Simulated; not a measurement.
Defect: interstitial Ag in beta Ga2O3, charge state +1. The step: several atoms move together, Ag the farthest; the atom moves 1.56 Å along (0.00, 0.51, 0.00) of the unit cell; the moving atom starts with neighbours 2 Ga at 2.55; 2 O at 2.02 Å and ends with 2 Ga at 2.55; 2 O at 2.02 Å. A PBE band (plane-wave PAW, the Γ point alone, 120 host sites, 23 SCF runs with any check of the saddle's order, static, no finite-size correction) gives a forward barrier of 0.20 eV. The saddle point's order was not checked, and it lies on a symmetry element of the cell, where a band can be held. The charge state is imposed; whether it is stable for some Fermi level was not computed. Sites that were not tried may lie lower.

Single points at the band's start and saddle point can refine it. Rough cost of one point, in units of the band's mean SCF on the same machine:

```
Level                                             Cost of one point
------------------------------------------------  -----------------
PBE, a 2×2×2 k-point mesh shifted by half a step            about 8
r2SCAN at 500 eV, the Γ point alone                         about 3
```

### Question
Which of these move the barrier by more than 0.1 eV, and how far does each move it?

### Answer
Not one does. PBE, a 2×2×2 k-point mesh shifted by half a step: -0.05 eV; r2SCAN at 500 eV, the Γ point alone: -0.04 eV. Each functional is compared with PBE at the same k-points.

The program is a first-principles code.
